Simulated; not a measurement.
Base system: TiB$_{2}$ (space group P6/mmm, No. 191; a = 3.017 Å, c = 3.185 Å).

Level of theory: PBEsol, PAW, 420 eV (spin-orbit coupling left out).

Strains are applied to the cell and any free atomic positions relax.

One change was made to it. Results:

| quantity | base | after |
|---|---|---|
| energy relative to the base (free energy F) | 0 meV/atom | +52 meV/atom |
| pressure (mean of the normal stresses, compression positive) | 0.0 GPa | -20.0 GPa |

Question: Name the change that was made.
A. isotropic strain −3.00 %
B. isotropic strain +0.50 %
C. isotropic strain +3.00 %
D. isotropic strain −0.50 %
E. isotropic strain −1.00 %

Answer: C, isotropic strain +3.00 %. For comparison, the energy relative to the base in the other runs: isotropic strain −1.00 % gives +6.5 meV/atom; isotropic strain −0.50 % gives +1.6 meV/atom; isotropic strain +0.50 % gives +1.6 meV/atom; isotropic strain −3.00 % gives +62 meV/atom.

The mesh was chosen for an insulator and is coarse for the gapless case. No phonon test of stability was made. All final runs are without spin polarisation.
